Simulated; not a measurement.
We look at the formation energy of GaSi2P (Pmm2) from the elements. Reaction: P (black phosphorus) + Ga (Cmce) + 2 Si (diamond) → GaSi2P (Pmm2). A negative value means that the right-hand side lies lower. The value is per atom of the solid.

GaSi2P (Pmm2), 4 atoms in the cell; this is a structure built by hand that this text hasn't matched to a measured one, k-point mesh 10×10×6 on the run's own vectors.
```
GaPSi2
1.0
    3.83267     0.00000     0.00000
    0.00000     3.84571     0.00000
    0.00000     0.00000     5.42653
Ga P Si
1 1 2
Cartesian
  0.00000   0.00000   0.01732
  1.91633   0.00000   4.03352
  1.91633   1.92285   2.70482
  0.00000   1.92285   1.38414
```

P (black phosphorus, Cmce), 4 atoms in the cell, k-point mesh 10×8×10 on the run's own vectors. Conventional cell: a = 3.3227 Å, b = 10.1944 Å, c = 4.1607 Å, α = β = γ = 90.00°.

Ga (Cmce), 4 atoms in the cell, k-point mesh 16×16×14 on the run's own vectors. Conventional cell: a = 4.5119 Å, b = 7.6295 Å, c = 4.5072 Å, α = β = γ = 90.00°.

Si (diamond, Fd-3m), 2 atoms in the cell, k-point mesh 10×10×10 on the run's own vectors. Conventional cell: a = b = c = 5.421 Å, α = β = γ = 90.00°.

All numbers come from an electronic-structure code, plane waves with PAW, the program's default PAW set, cutoff 420 eV, 500 eV for r2SCAN. The structures are at rest with PBE+D3(BJ); other levels are single points on them. HSE06 runs on coarser k-point meshes, mended by the PBE difference between the two meshes. Some cells are metallic or hold partly filled levels, where a hybrid on a coarse mesh is less sure. Neutral cells; Fermi-Dirac smearing of at most 0.10 eV in the solids, energies taken to zero width. The lattices are those relaxed with PBE+D3(BJ), so at other levels the solids can be strained, which adds to the spread. A dispersion term (D3(BJ), or D4 for r2SCAN) was computed beside these levels and is taken off wherever the name lacks it. No zero-point or thermal terms. The state moves with the level: GaSi2P (Pmm2) is free of partly filled levels with HSE06 but metallic or partly filled with PBE.

Task: Estimate the value that r2SCAN+D4 returns for this input.

Result: -0.15 eV/atom, for P (black phosphorus) + Ga (Cmce) + 2 Si (diamond) → GaSi2P (Pmm2).

Task: How does the value move with the functional?

Result: 
```tsv
Method	value (eV/atom)	less r2SCAN+D4
PBE	-0.11	0.04
r2SCAN	-0.15	0.00
HSE06	-0.14	0.01
```

The levels shown span 0.04 eV/atom, from r2SCAN (-0.15) to PBE (-0.11).
